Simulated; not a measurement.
Li3P (P6_3/mmc), PBEsol, rigid bands run with an electronic-structure code: N_v = 7.40e19 cm⁻³ at 300 K and a hole conductivity mass of 0.833 mₑ along y (a = (4.20, 0.00, 0.00) Å; b = (-2.10, 3.64, 0.00) Å; c = (0.00, 0.00, 7.51) Å).

Problem. For 1e17 holes per cm³ at 300 K, place the Fermi level, estimate the Seebeck coefficient of a parabolic band with constant τ, and give mobility and conductivity for τ = 20 fs.

Solution. The level lies k_BT ln(N_v/p) = 0.171 eV above the valence-band maximum. S ≈ +(k_B/e)[ln(N_v/p) + 5/2] = 785 μV/K, against 779 μV/K from the full bands (mean over directions). μ = eτ/m = 42.2 cm²/(V·s) and σ = peμ = 0.677 S/cm. τ is assumed, not computed.

Band transport and this doping are assumed; polarons and phonon drag are left out. Spin-orbit coupling is left out; where it splits the top of the valence band, N_v and the p-type Seebeck coefficient come out somewhat high without it.

Formula and space group known from diffraction (Crystallography Open Database), not checked to be the room-temperature form: Li3P (P6_3/mmc).
